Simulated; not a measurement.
Cell and atoms of amorphous Ge20S40N3:

```xyz
63
Lattice="12.4039 -0.7777 0.8882 -0.7777 11.2836 -0.1739 0.8882 -0.1739 11.2793" Properties=species:S:1:pos:R:3 pbc="T T T"
Ge     1.0008     6.9520     7.3128
Ge     3.4574     9.1123     7.5604
Ge     9.6786     2.0409     1.1797
Ge     6.0466    10.1078     6.6646
Ge     9.8567    -0.3582     9.7515
Ge     0.1844    10.9472     9.5154
Ge    11.0776     9.5005     7.1391
Ge     5.8021     6.8087     1.0131
Ge     6.5882     0.5095     1.0871
Ge     9.6757     7.5289     3.6849
Ge     5.0502     4.3371     8.7873
Ge     3.2962     9.3745     1.3424
Ge     3.4438     1.7875     2.5029
Ge     7.0155     1.6515     8.3458
Ge     7.0188     4.8408     5.5865
Ge     2.7810     1.9518     5.6655
Ge     1.3078     3.4095    11.0952
Ge     6.5051     7.8053     8.8663
Ge     1.7266     9.0776     4.9994
Ge     4.1142     4.2971     3.8778
S     10.3650     4.5059     5.2977
S      4.6672    -0.2434     6.6561
S      5.9987    10.7832     2.9181
S      7.4584     2.5461     1.4162
S      7.8414     7.8831     5.0478
S      2.2636     1.5284    10.5007
S      5.7443     5.8399     3.9932
S      7.6345    -0.4712    10.2577
S      8.6652     3.4668     4.7854
S      2.8687     4.9312     8.5647
S     10.6874     9.5826     3.7038
S     11.7059     7.5232     6.4241
S      7.5383     8.3705     1.0939
S      8.9653     2.8125     8.9987
S      1.2872     8.5771     1.8686
S      3.4973     3.9063     1.7231
S      5.0201     7.8421    11.0543
S      7.3609     5.3945    10.3288
S      9.5536     8.9256     8.7272
S      8.9918     6.9930     1.5679
S      5.4689     2.4994     9.9334
S     10.2357     1.3308     8.3006
S     11.6808     3.2418    11.1336
S     10.8743     1.7013     3.0902
S      4.2344     0.3710     0.7850
S      2.4476     4.4549     5.2644
S      2.3325     9.4434     9.5991
S      2.1231     7.3284     3.3063
S      5.7077     3.4358     6.7757
S      1.7699     0.9833     3.6093
S     10.7687    -0.2873    11.8147
S      4.9906     2.1393     4.1361
S      9.9924    10.5384     5.3794
S      8.0188     6.5981     6.6394
S      0.8924     0.4176     7.3732
S      2.6157     5.2014    10.6118
S      4.6457     9.1810     3.1594
S      0.0684     3.7679     2.0600
S     10.9461     5.6074     3.6642
S      0.9004     7.9426     9.4995
N      5.2622     8.6868     7.6926
N      2.3324     8.0695     6.5881
N      6.1360     5.7916     9.2393
```

All values below come from PBE-D3(BJ), scalar-relativistic without spin-orbit coupling (plane waves to 420 eV, PAW). In the spin-polarised cell the level spacing at the Fermi energy can part levels of unlike spin.

It comes from a melt-quench run on a machine-learned potential (CHGNet), relaxed afterwards by DFT. N atoms were pushed apart under 1.9 Å during the dynamics, to hinder bonds among them. The hot cell started wider than the set density and was brought back towards it in steps. It is the lowest in DFT energy of 3 quenches. It is a model cell: composition and starting density were chosen by hand, and all elements were melted together. The geometry includes D3(BJ) dispersion. Its density started from a set value of 2.75 and ended at 2.95 g/cm³. The quench (nominally 190 K/ps over its main leg) was far faster than any real one, so the model tends to hold more defects than a real film. Values belong to this one cell and scatter from quench to quench. Volume and shape were free in the relaxation.

Cut-offs for bonds: Ge-Ge 2.81 Å, Ge-S 2.63 Å, Ge-N 2.29 Å, S-S 2.46 Å, S-N 2.11 Å, N-N 1.70 Å. Two Ge or S atoms that share two N neighbours don't count as bonded, nor two that share one unless they lie closer than Ge-Ge 2.57 Å, Ge-S 2.41 Å, S-S 2.25 Å.

### Question
Give the coordination numbers, mean bond lengths and angles.

### Answer

- Mean coordination of Ge by N: 0.40 (14 with 0, 4 with 1, 2 with 2); 59 bonds to S besides
- Mean coordination of S by N: 0.03 (39 with 0, 1 with 1); 59 bonds to Ge and 11 S-S bonds besides
- Mean coordination of N: 3.00 (3 with 3)
- Mean Ge-S bond: 2.312 Å (spread 0.096 Å, 59 counted)
- Mean S-S bond: 2.068 Å (spread 0.017 Å, 11 counted)
- Mean Ge-N bond: 1.916 Å (spread 0.077 Å, 8 counted)
- Bond angle at Ge: mean 107.3°, spread 9.4°
- Bond angle at S: mean 99.3°, spread 9.5°
- Bond angle at N: mean 118.1°, spread 14.7°

### Question
Which atoms depart from the most common coordination of their element?

### Answer
Ge1 has 2 (N62 1.88 Å, S60 2.40 Å); Ge4 has 2 (N61 1.92 Å, S22 2.36 Å); Ge6 has 3 (S26 2.41 Å, S55 2.44 Å, S47 2.62 Å); Ge8 has 3 (S33 2.34 Å, S37 2.40 Å, S38 2.42 Å); Ge14 has 2 (S34 2.36 Å, S41 2.37 Å; S49 at 2.71 Å just beyond); Ge16 has 2 (S50 2.49 Å, S46 2.56 Å; S52 at 2.69 Å just beyond); Ge18 has 2 (N61 1.92 Å, N63 2.08 Å; S37 at 2.64 Å just beyond); Ge19 has 3 (N62 1.98 Å, S48 2.47 Å, S32 2.60 Å); S45 has 3 (Ge13 2.36 Å, Ge9 2.38 Å, Ge12 2.40 Å); S47 has 3 (S60 2.08 Å, Ge2 2.35 Å, Ge6 2.62 Å).
